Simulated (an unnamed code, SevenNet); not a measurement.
For Ca2ZnN2 (I4/mmm, No. 139), the machine-learned potential SevenNet-l3i5 (trained on PBE and PBE+U data) gives:

| Property | Value |
|---|---|
| lattice parameter a | 3.599 Å |
| lattice parameter c | 12.622 Å |

What does r²SCAN+rVV10 (plane waves, PAW; the unnamed code) give for the same quantities?


- lattice constant a: 3.557 Å (decreases by 1.2 %)
- lattice parameter c: 12.478 Å (drops by 1.1 %)

Changes are worked out from the printed values.

Unless a cell is named, each level is at its own relaxed cell (SevenNet-l3i5 16.35, r²SCAN+rVV10 15.78 Å³/atom).

The unnamed code's density-functional and Hartree–Fock values are scalar-relativistic unless marked +SOC, with PAW data made under PBE.
